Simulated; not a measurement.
**How far PBE and PBEsol part for Cr, ↑↓ start, q = (1/2, 1/2, 1/2), 2 atoms**

The parent structure is Cr in the bcc (W type) structure (space group Im-3m, No. 229; a = 2.8479 Å; non-magnetic).

(Cell as relaxed with PBE.)

Levels (PAW, earlier PAW set): PBE (420 eV, without spin-orbit coupling); PBEsol (420 eV, no spin-orbit coupling).

Each level relaxes its own structure.

| base | PBE | PBEsol |
|---|---|---|
| volume per atom | 11.55 Å³ | 11.15 Å³ |
| lattice parameter a | 2.848 Å | 2.814 Å |
| band gap | zero | zero |

Perturbation: the moments start antiparallel in the pattern ↑↓ in a 2-atom cell (cell doubled with q = (1/2, 1/2, 1/2) in the reciprocal basis of the base), and the cell is relaxed again.

```tsv
quantity	PBE	PBEsol
energy relative to the base (σ→0) (to 0.01 eV only: unlike meshes or grids)	-0.01 eV/atom	…
shortest interatomic distance	2.482 Å	…
```

Task: What does PBEsol give?

Result: 
- energy relative to the base (σ→0) (to 0.01 eV only: unlike meshes or grids), PBEsol: 0.00 eV/atom
- shortest interatomic distance, PBEsol: 2.438 Å

PBE's energy relative to the base lies 0.01 eV/atom below PBEsol's; PBE's shortest interatomic distance lies 0.044 Å above PBEsol's (1.8 %). Neither level is exact; PBEsol is the comparison here, not a measurement.

Other magnetic orders, which the real material may have, were not ruled out. Whether these cells are dynamically stable was not tested. Starting moments died away for the base at both levels and for PBEsol's ↑↓ start, while PBE's ↑↓ start stayed antiferromagnetic with about 1.0 μB per atom, so the two levels are compared in different magnetic states; another magnetic solution may exist. Spin-polarised in the final run: PBE ↑↓ start, q = (1/2, 1/2, 1/2), 2 atoms; the other runs are not. Real Cr is antiferromagnetic at low temperature and ambient pressure, with a long-period spin-density wave that the 2-atom cell can only approximate by simple ↑↓ order.
